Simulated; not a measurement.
A constructed model of the (111)B surface of zinc-blende InSb (in the relaxation 2 O–Sb, 2 Sb–Sb bonds formed; 3 In–Sb bonds broke), Sb-terminated, 2x2 O adatom at T4 (bottom of the slab: 3 H on 4 bottom sites)

All values below come from PBE (plane waves to 420 eV, PAW).

Slab: 36 atoms, 15.5 Å thick at the start with caps and adatoms; k 3x3x1, smearing 0.025 eV, dipole-corrected; 8 atoms held, the rest relaxed; held to the start's symmetry, so lower structures may exist; spin-polarised, no spin-orbit, no U. The slab shows no gap over 0.04 eV on its mesh. The starting moment vanished. It is one candidate, not shown to be the stable structure of the face.

```json
{
  "work_function_of_the_top_face": "3.96 eV",
  "energy_released_by_relaxation": "3.26 eV",
  "cost": "very roughly 7 core-hours"
}
```
